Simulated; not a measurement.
Structure of liquid or glassy (it is in mid-quench) indium oxide (In24O36) (periodic cell): The frame is taken from the quench, at a set temperature of 1080 K (mean kinetic temperature of the ramp that ends there 1160 K), run with the CHGNet potential and a short-range wall. O atoms were pushed apart under 1.9 Å during the dynamics, to hinder bonds among them. The volume is set by the preparation, not predicted. It is a model cell: composition and starting density were chosen by hand, and all elements were melted together. Levels lie close to the Fermi energy in this frame, and no moments were tried. The stretch lasted under a few ps.

```
In2O3
1.0
    9.58622     0.00000     0.00000
    0.00000     9.58622     0.00000
    0.00000     0.00000     9.58622
In O
24 36
Direct
  0.24481   0.09790   0.13457
  0.85065   0.54962   0.17452
  0.67883   0.36515   0.84637
  0.58907   0.93516   0.04780
  0.25238   0.57638   0.57004
  0.42157   0.16064   0.76970
  0.53400   0.29518   0.12176
  0.59594   0.35147   0.44964
  0.50065   0.65708   0.32139
  0.93110   0.50738   0.50137
  0.20844   0.19565   0.52545
  0.08613   0.91843   0.62460
  0.30148   0.85237   0.85983
  0.77373   0.81787   0.46433
  0.83718   0.08424   0.69682
  0.53806   0.66539   0.70452
  0.18547   0.46420   0.21797
  0.90723   0.68433   0.82871
  0.09378   0.37527   0.82931
  0.49058   0.99385   0.43141
  0.85582   0.13300   0.36155
  0.12025   0.79837   0.31018
  0.98227   0.90323   0.03752
  0.91754   0.23307   0.04195
  0.99988   0.27222   0.26798
  0.47535   0.48149   0.56554
  0.29616   0.63399   0.34779
  0.63290   0.17612   0.73559
  0.09520   0.73763   0.52194
  0.08384   0.10487   0.99878
  0.79652   0.32403   0.51824
  0.28540   0.99949   0.70582
  0.27408   0.02715   0.34725
  0.05529   0.44363   0.03497
  0.75247   0.37552   0.04766
  0.12942   0.41345   0.47847
  0.31554   0.66530   0.77111
  0.85250   0.71087   0.04426
  0.69433   0.01244   0.48923
  0.73493   0.56623   0.74057
  0.53688   0.87096   0.83204
  0.51974   0.45753   0.27838
  0.25226   0.33983   0.70225
  0.77579   0.05011   0.03613
  0.05596   0.85614   0.82627
  0.19351   0.81938   0.10578
  0.39663   0.04696   0.98274
  0.75082   0.62083   0.36970
  0.01747   0.61453   0.30386
  0.54755   0.76870   0.49553
  0.51316   0.86872   0.24133
  0.85788   0.85250   0.66234
  0.48182   0.32573   0.89972
  0.60839   0.20867   0.30128
  0.30942   0.29773   0.14916
  0.00319   0.13581   0.54745
  0.02657   0.54738   0.70821
  0.91144   0.93205   0.31343
  0.44052   0.20227   0.50767
  0.88451   0.25195   0.84503
```

The numbers are results of PBE, scalar-relativistic without spin-orbit coupling (plane waves to 420 eV, PAW), not measurements. Sampling: the zone centre alone; Fermi-Dirac width 0.1 eV; no spin polarisation. One k-point is coarse where levels lie close to the Fermi energy, as here: forces can move by some tenths of an eV/Å on a denser mesh.

**Question.** What static pressure (without the ions' kinetic part) does the frame have on this sampling and cutoff?

**Answer.** 2.47 GPa

**Question.** Which atoms bear the largest forces, and how large is the r.m.s. force component?

**Answer.** In24 (4.81 eV/Å along [0.11, -0.05, 0.99]), O60 (4.46 eV/Å along [0.17, 0.12, -0.98]), O54 (4.07 eV/Å along [0.38, -0.76, -0.53]), In3 (3.50 eV/Å along [0.48, 0.24, -0.84]), O49 (2.92 eV/Å along [-0.24, -0.88, -0.42]), O26 (2.86 eV/Å along [-0.28, 0.80, 0.53]), O35 (2.81 eV/Å along [-0.29, 0.56, 0.78]), In11 (2.72 eV/Å along [0.55, 0.67, -0.50]). The r.m.s. component is 1.16 eV/Å.
